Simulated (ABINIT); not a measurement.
# σxx against uniaxial strain in zinc-blende BP (space group 216): C11 (ABINIT, PBEsol)

```xyz
2
Lattice="0.0000 2.2604 2.2604 2.2265 0.0000 2.2604 2.2265 2.2604 0.0000" Properties=species:S:1:pos:R:3 pbc="T T T"
B      0.0000     0.0000     0.0000
P      3.3397     3.3905     3.3905
```

Level of theory: PBEsol, norm-conserving pseudopotentials (PseudoDojo nc-sr-04 PBEsol standard) (plane waves; ABINIT). Settings: pseudos = [B.upf, P.upf]; ecut = 49 Ha; occopt = 3; tsmear = 0.01 eV; ngkpt = 14 14 14; nshiftk = 1; shiftk = 0 0 0; potentials = PseudoDojo nc-sr-04 PBEsol standard; nband = 9; kptopt = 1; nstep = 60; tolvrs = 1e-10. The cell above is the first row's. The rows stretch one cube axis (x) by the strain ε and hold the other two. Stress is positive in tension. In all rows fractional positions and the k mesh are held.

| ε (%) | σxx (GPa) |
|---|---|
| -1.5 | -5.26 |
| -1.0 | -3.49 |
| -0.5 | -1.73 |
| 0.0 | 0.01 |
| 0.5 | 1.73 |
| 1.0 | 3.43 |
| 1.5 | 5.11 |
| 2.0 | ? |

The 7 complete rows are fitted with a parabola, σxx against ε. Least squares gives σxx = 0.009 + 3.4579·ε - 0.0376·ε². Residuals (row less fit): 0.002, -0.004, -0.001, 0.001, 0.001, 0.001, -0.001; standard error 0.002 (degrees of freedom: 4). The slope at ε = 0, 3.4579 GPa per cent, gives C11 ≈ 100 × 3.4579 = 346 GPa, for the static lattice.

Question: Predict the withheld σxx at ε = 2.0 from the fit, and compare with the calculation.

Answer: σxx = 0.009 + 3.4579 × 2.0 - 0.0376 × 2.0² = 6.774 GPa. The calculation gives 6.77 GPa, which the fit meets to the printed digits. The row lies outside the fitted rows, so this is an extrapolation.

Carrying the step between the two nearest rows on in a straight line would have given 6.79, off by 0.02; series whose last step already gives the withheld value aren't shown. The reference cell has the volume at which an earlier scan in this program and functional put its minimum by a fit. The runs keep the symmetry of the cell, so they don't test it for distortions. The unstrained cell stands at a pressure of -0.01 GPa, and the constants belong to that pressure. By symmetry this strain leaves no force on the atoms; the largest in the rows is 0.000 eV/Å. Cutoffs and mesh are single choices, not tested for convergence of this quantity. Series with a scatter that would blur these digits, or in which a gap closes, are not shown. Strain series were run only where this level's volume lies within 10 % of a first guess from the measured size.
